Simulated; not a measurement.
A calculation on rock-salt LaN returned lattice constant a 5.217 Å, bulk modulus 136 GPa.

Q: Which level of theory produced these numbers?
(A) PBEsol+SOC
(B) LDA
(C) PBE-D3(BJ)
(D) PBEsol

A: B, LDA

The others give: PBE-D3(BJ) 5.269 Å, 127 GPa; PBEsol 5.252 Å, 131 GPa; PBEsol+SOC 5.251 Å, 129 GPa.

Unless a cell is named, each level is at its own relaxed cell (LDA 17.75, PBE-D3(BJ) 18.28, PBEsol 18.11, PBEsol+SOC 18.10 Å³/atom).

The program's density-functional and Hartree–Fock values are scalar-relativistic unless marked +SOC, with PAW data made under PBE.
